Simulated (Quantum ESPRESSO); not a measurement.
**A self-consistent single point of Ru (P6_3/mmc, 2 atoms in the cell) with Quantum ESPRESSO**

Computed with PBE, GBRV 1.5 ultrasoft (PBE) pseudopotentials (plane waves; Quantum ESPRESSO).

Input as run:

```fortran
&CONTROL
   calculation = 'scf',
   prefix = 'scf',
   outdir = './work',
   pseudo_dir = './',
   tprnfor = .true.,
   tstress = .true.,
/
&SYSTEM
   ibrav = 0,
   nat = 2,
   ntyp = 1,
   ecutwfc = 40,
   ecutrho = 320,
   occupations = 'smearing',
   smearing = 'gaussian',
   degauss = 0.0073499,
/
&ELECTRONS
   conv_thr = 1.0d-10,
/
ATOMIC_SPECIES
Ru   101.0700  ru_pbe_v1.2.uspp.F.UPF
ATOMIC_POSITIONS {crystal}
Ru    0.3333333333    0.6666666667    0.2500000000
Ru    0.6666666667    0.3333333333    0.7500000000
K_POINTS {automatic}
18 18 10  0 0 0
CELL_PARAMETERS {bohr}
   5.2076294474     0.0000000000     0.0000000000
  -2.6038147237     4.5099393949     0.0000000000
   0.0000000000     0.0000000000     8.2082994326
```

Output, abridged:

```
     Message from routine setup:
     using ibrav=0 with symmetry is DISCOURAGED, use correct ibrav instead
     G-vector sticks info
     --------------------
     sticks:   dense  smooth     PW     G-vecs:    dense   smooth      PW
     Sum         595     301     91                18665     6657    1213

     bravais-lattice index     =            0
     lattice parameter (alat)  =       5.2076  a.u.
     unit-cell volume          =     192.7809 (a.u.)^3
     number of atoms/cell      =            2
     number of atomic types    =            1
     number of electrons       =        32.00
     number of Kohn-Sham states=           20
     kinetic-energy cutoff     =      40.0000  Ry
     charge density cutoff     =     320.0000  Ry
     scf convergence threshold =      1.0E-10
     mixing beta               =       0.7000
     number of iterations used =            8  plain     mixing
     Exchange-correlation= SLA  PW   PBE  PBE
                           (   1   4   3   4   0   0   0)

     crystal axes: (cart. coord. in units of alat)
               a(1) = (   1.000000   0.000000   0.000000 )
               a(2) = (  -0.500000   0.866025   0.000000 )
               a(3) = (   0.000000   0.000000   1.576207 )

     reciprocal axes: (cart. coord. in units 2 pi/alat)
               b(1) = (  1.000000  0.577350 -0.000000 )
               b(2) = (  0.000000  1.154701  0.000000 )
               b(3) = (  0.000000 -0.000000  0.634435 )

     ./ru_pbe_v1.2.uspp.F.UPF
     Pseudo is Ultrasoft + core correction, Zval = 16.0
     Using radial grid of  967 points,  6 beta functions with:
     Q(r) pseudized with  8 coefficients,  rinner =    1.300   1.300   1.300
                                                       1.300   1.300

     atomic species   valence    mass     pseudopotential
     Ru               16.00   101.07000     Ru( 1.00)

     24 Sym. Ops., with inversion, found (12 have fractional translation)

   Cartesian axes

     site n.     atom                  positions (alat units)
         1        Ru     tau(   1) = (  -0.0000000   0.5773503   0.3940516  )
         2        Ru     tau(   2) = (   0.5000000   0.2886751   1.1821549  )

     number of k points=   222  Gaussian smearing, width (Ry)=  0.0073

     Number of k-points >= 100: set verbosity='high' to print them.

     Dense  grid:    18665 G-vectors     FFT dimensions: (  30,  30,  48)

     Smooth grid:     6657 G-vectors     FFT dimensions: (  24,  24,  36)

     Initial potential from superposition of free atoms

     starting charge      30.0000, renormalised to      32.0000

     negative rho (up, down):  1.494E-01 0.000E+00

     Self-consistent Calculation

     iteration #  1     ecut=    40.00 Ry     beta= 0.70
     Davidson diagonalization with overlap
     ethr =  1.00E-02,  avg # of iterations =  2.0

     negative rho (up, down):  1.443E-01 0.000E+00

     total energy              =    -387.58954412 Ry
     estimated scf accuracy    <       2.54662738 Ry

     iteration #  2     ecut=    40.00 Ry     beta= 0.70
     Davidson diagonalization with overlap
     ethr =  7.96E-03,  avg # of iterations =  2.0

     negative rho (up, down):  1.463E-01 0.000E+00

     total energy              =    -388.32871037 Ry
     estimated scf accuracy    <       0.86541134 Ry

     iteration #  3     ecut=    40.00 Ry     beta= 0.70
     Davidson diagonalization with overlap
     ethr =  2.70E-03,  avg # of iterations =  2.0

     negative rho (up, down):  1.454E-01 0.000E+00

     total energy              =    -388.51464263 Ry
     estimated scf accuracy    <       0.00103477 Ry

   [... 5 blocks of this kind left out ...]

     iteration #  9     ecut=    40.00 Ry     beta= 0.70
     Davidson diagonalization with overlap
     ethr =  1.28E-11,  avg # of iterations =  1.9

     negative rho (up, down):  1.455E-01 0.000E+00

     total energy              =    -388.51504996 Ry
     estimated scf accuracy    <          5.7E-10 Ry

     iteration # 10     ecut=    40.00 Ry     beta= 0.70
     Davidson diagonalization with overlap
     ethr =  1.79E-12,  avg # of iterations =  2.0

     negative rho (up, down):  1.455E-01 0.000E+00

     End of self-consistent calculation

     Number of k-points >= 100: set verbosity='high' to print the bands.

     the Fermi energy is    22.3146 ev

!    total energy              =    -388.51504996 Ry
     estimated scf accuracy    <          7.1E-11 Ry
     smearing contrib. (-TS)   =      -0.00072354 Ry
     internal energy E=F+TS    =    -388.51432642 Ry

     The total energy is F=E-TS. E is the sum of the following terms:
     one-electron contribution =     -73.06012526 Ry
     hartree contribution      =      58.78334824 Ry
     xc contribution           =     -51.78369718 Ry
     ewald contribution        =    -322.45385221 Ry

     convergence has been achieved in  10 iterations

     negative rho (up, down):  1.455E-01 0.000E+00

     Forces acting on atoms (cartesian axes, Ry/au):

     atom    1 type  1   force =    -0.00000000    0.00000000    0.00000000
     atom    2 type  1   force =     0.00000000   -0.00000000    0.00000000

     Total force =     0.000000     Total SCF correction =     0.000000

     negative rho (up, down):  1.455E-01 0.000E+00
          total   stress  (Ry/bohr**3)                   (kbar)     P=     -109.65
  -0.00074843   0.00000000   0.00000000         -110.10        0.00        0.00
   0.00000000  -0.00074843   0.00000000            0.00     -110.10        0.00
   0.00000000   0.00000000  -0.00073927            0.00        0.00     -108.75

   JOB DONE.
```

The run converged in 10 iterations.

The starting cell comes from a database of computed structures (which also holds hypothetical and non-ambient phases and stackings), without a prior relaxation at this level. Its lattice was rescaled by a random factor within 2.5 % of one. Spin polarisation is off. With a pressure of about -11 GPa the cell is away from its equilibrium volume at this level.

Cost on one core of a shared machine: roughly 2 min.
